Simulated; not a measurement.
A junction of BeTe and MgSe (zinc blende or diamond type) with the (110) plane, the lattice of BeTe, plain interfaces has a valence offset of -1.34 eV and a conduction offset of -0.77 eV (MgSe less BeTe; cell of 7/7 layers).

Plane-wave PAW runs of the program at 420 eV without spin–orbit coupling: superlattices relaxed at PBE give the line-up of the potential, and HSE06 the edges of the strained bulks, on coarser meshes and at the points of PBE's edges. Conduction edges are the lowest valleys, and lattices are PBE's, which mostly lie over measured ones. Materials are held in the type named, stable or not, and perovskites are cubic and untilted by symmetry.

The pair is picked from cases where an offset moves by 0.05 eV or more; larger jumps than 0.2 eV per 1 % of strain, or 0.6 eV, are left out as doubtful line-ups.

Question: How do they change on going to the lattice of MgSe, all else kept?

Answer: The valence offset moves by -0.46 eV to -1.80 eV, and the conduction offset stays within 0.05 eV, at -0.80 eV.
